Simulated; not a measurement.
A working input for TlBiS2 (R-3m, 4 atoms in the cell) (DFT, revPBE, plane waves, default PAW files made with PBE):

Input:
```yaml
# TlBiS2
crystal:
  lattice:
    - [2.05205000, 1.18475200, 7.29066700]
    - [-2.05205000, 1.18475200, 7.29066700]
    - [0.00000000, -2.36950300, 7.29066700]
  atoms:
    - { symbol: Tl, position_ang: [0.00000000, 0.00000050, 10.93600050] }
    - { symbol: Bi, position_ang: [0.00000000, 0.00000000, 0.00000000] }
    - { symbol: S, position_ang: [0.00000000, 0.00000026, 5.73921306] }
    - { symbol: S, position_ang: [-0.00000000, 0.00000074, 16.13278794] }
kpoints:
  mp_grid: { grid: [6, 6, 6], shift: [0.5, 0.5, 0.5] }
hamiltonian:
  xc: revpbe
  pseudopotentials: { kind: paw }
scf:
  occupations: { method: cold, width: 0.2 }
output:
  forces: true
  eigenvalues: true
  stress: true
```

The run converged in 10 iterations: free energy E − TS (on the zero of these files) -25673.1994 eV; top of the valence band (on the code's own zero) 8.06 eV; gap on the k-point mesh 0.58 eV; pressure 3.72 GPa; largest force (vector length) 0.114 eV/Å. Each of these slips is then made, one at a time:

(1) The atoms keep their fractional coordinates, so their positions in Å are scaled along with the cell (those lines are not shown):
```diff
-    - [2.05205000, 1.18475200, 7.29066700]
-    - [-2.05205000, 1.18475200, 7.29066700]
-    - [0.00000000, -2.36950300, 7.29066700]
+    - [3.87781200, 2.23885700, 13.77736400]
+    - [-3.87781200, 2.23885700, 13.77736400]
+    - [0.00000000, -4.47771200, 13.77736400]
```

(2)
```diff
-  occupations: { method: cold, width: 0.2 }
```

How does each altered input end?


(1) Cell lengths in the wrong unit (bohr against Å). The run converged in 28 iterations without an error; against the sound input the free energy goes up by 2.81 eV/atom, the pressure goes from 3.72 to -0.62 GPa and the largest force goes from 0.114 to 0.033 eV/Å.

(2) No occupation method given. The program stopped before any SCF iteration.
```
Error: YAML parse error: `scf.occupations.method` is required: fixed only where the cell keeps a band gap throughout the run, explicit beside scf.occupations.values (under evaluate: without them), else a smearing such as fermi_dirac (scf.occupations.width is optional; its entry in the input reference gives the default)
```

The starting cell comes from a database of published, mostly measured structures (it also holds non-ambient and calculated ones), without a prior relaxation at this level. Spin-orbit coupling is off, and the runs are not spin-polarised, though atoms as far apart as in (1) may carry moments. In the base run, with a pressure of about 4 GPa the cell is away from its equilibrium volume at this level. The program's pressure includes its estimate of the finite-basis (Pulay) stress. The shifted mesh does not hold Γ, so a gap read on it misses any band edge there.

Left out of this page: 3 runs of the series outside the window shown, repeating another row's setting, or not comparable; 1 run of the series stopped by limits of time or memory.
